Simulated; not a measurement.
Unnamed-code run on NaNbO3 (P4/mbm, 10 atoms in the cell): self-consistent single point.

Computed with revPBE, default PAW files made with PBE (plane waves; the unnamed code).

```yaml
crystal:
  lattice:
    - [5.57352, 0.00000, 0.00000]
    - [0.00000, 5.57352, 0.00000]
    - [0.00000, 0.00000, 4.01795]
  atoms:
    - { symbol: Na, position: [0.00000, 0.50000, 0.50000] }
    - { symbol: Na, position: [0.50000, 0.00000, 0.50000] }
    - { symbol: Nb, position: [0.50000, 0.50000, 0.00000] }
    - { symbol: Nb, position: [0.00000, 0.00000, 0.00000] }
    - { symbol: O, position: [0.80110, 0.69890, 0.00000] }
    - { symbol: O, position: [0.19890, 0.30110, 0.00000] }
    - { symbol: O, position: [0.30110, 0.80110, 0.00000] }
    - { symbol: O, position: [0.69890, 0.19890, 0.00000] }
    - { symbol: O, position: [0.00000, 0.00000, 0.50000] }
    - { symbol: O, position: [0.50000, 0.50000, 0.50000] }
```

Reference input (self-consistent single point, DFT, revPBE, plane waves, default PAW files made with PBE): basis.ecutwfc = 420 eV; kpoints.mp_grid.grid = 4 4 6; hamiltonian.xc = revpbe; hamiltonian.pseudopotentials = {kind: paw} (the program's default PAW files); scf.occupations.method = fixed. This run's input differs from it in these lines:

Unnamed-code input:
```diff
@@ -17,3 +17,3 @@
 basis:
-  ecutwfc: 420.0
+  ecutwfc: 250.0
 kpoints:
```

Log, with long lists cut:

```
SCF iter   1: F=—  HF=-15501.821193 eV  |F-HF|=—  |Δ(HF+E_count)|=         —  Δρ=5.33e-2  dr2=1.20e0  ethr=1.77e-3  ⟨swp⟩=4.0  Hψ=4021  notcnv=0  defer=137
all-band conjugate gradients solve this SCF's bands
preconditioner: auto → Resta (q_TF=auto, 2.533 Å⁻¹)
SCF iter   2: F=—  HF=-15501.651193 eV  |F-HF|=—  |Δ(HF+E_count)|=   1.70e-1  Δρ=2.05e-2  dr2=2.99e-1  ethr=1.50e-3  ⟨swp⟩=2.0  Hψ=2028  notcnv=0  defer=165
   [... lines left out ...]
SCF iter   6: F=—  HF=-15501.660858 eV  |F-HF|=—  |Δ(HF+E_count)|=   7.67e-6  Δρ=1.34e-4  dr2=2.12e-5  ethr=1.50e-7  ⟨swp⟩=2.0  Hψ=1825  notcnv=0  defer=87
SCF iter   7: F=—  HF=-15501.662583 eV  |F-HF|=—  |Δ(HF+E_count)|=   1.72e-3  Δρ=8.62e-5  dr2=6.95e-6  ethr=2.65e-8  ⟨swp⟩=2.2  Hψ=2170  notcnv=0  defer=89
SCF iter   8: F=—  HF=-15501.662586 eV  |F-HF|=—  |Δ(HF+E_count)|=   2.88e-6  Δρ=3.46e-5  dr2=1.46e-6  ethr=8.69e-9  ⟨swp⟩=2.0  Hψ=1990  notcnv=0  defer=89
SCF iter   9: F=-15501.662587 eV  HF=-15501.662587 eV  |F-HF|=1.57e-8  |Δ(HF+E_count)|=   1.12e-6  Δρ=9.55e-6  dr2=6.69e-8  ethr=1.25e-10  ⟨swp⟩=8.8  Hψ=5453  notcnv=0
SCF 1 converged in 9 iterations: F = -15501.662587 eV  dr2 = 6.69e-8
Free energy (F): -15501.662587 eV
Internal energy: -15501.662587 eV  (E = F + TS)
E sigma→0 (E₀):  -15501.662587 eV
Fermi energy:    7.202181 eV
--- Forces (eV/Å), atoms counted from 1 ---
  atom   1  Na    -0.00000000     0.00000000     0.00000000
  atom   2  Na     0.00000000    -0.00000000     0.00000000
  atom   3  Nb    -0.00000000    -0.00000000     0.00000000
  atom   4  Nb    -0.00000000     0.00000000     0.00000000
  atom   5  O     -0.23736520     0.23736520     0.00000000
  atom   6  O      0.23736520    -0.23736520     0.00000000
  atom   7  O     -0.23736520    -0.23736520     0.00000000
  atom   8  O      0.23736520     0.23736520     0.00000000
  atom   9  O      0.00000000     0.00000000     0.00000000
  atom  10  O      0.00000000    -0.00000000     0.00000000
--- Stress (GPa, compression-positive) ---
       -5.336489       0.000000       0.000000
        0.000000      -5.336489       0.000000
        0.000000       0.000000      -4.994785
  P = ⅓ Tr σ = -5.2226 GPa (-52.226 kbar)
  The stress holds the Pulay correction. Without it, at fixed plane waves, as pw.x and ABINIT print it: P = -74.1242 GPa
```

The run converged in 9 iterations. Against the reference run the free energy rises by 1.17 eV/atom, the pressure goes from -1.55 to -5.22 GPa, the largest force goes from 0.161 to 0.336 eV/Å and the gap on the mesh goes from 1.645 to 1.667 eV.

The starting cell comes from a database of computed structures (which also holds hypothetical and non-ambient phases and stackings), without a prior relaxation at this level. The unnamed code's pressure includes its estimate of the finite-basis (Pulay) stress. Without the estimate this run gives -74.12 GPa. The cutoff lies below the one recommended for these files.
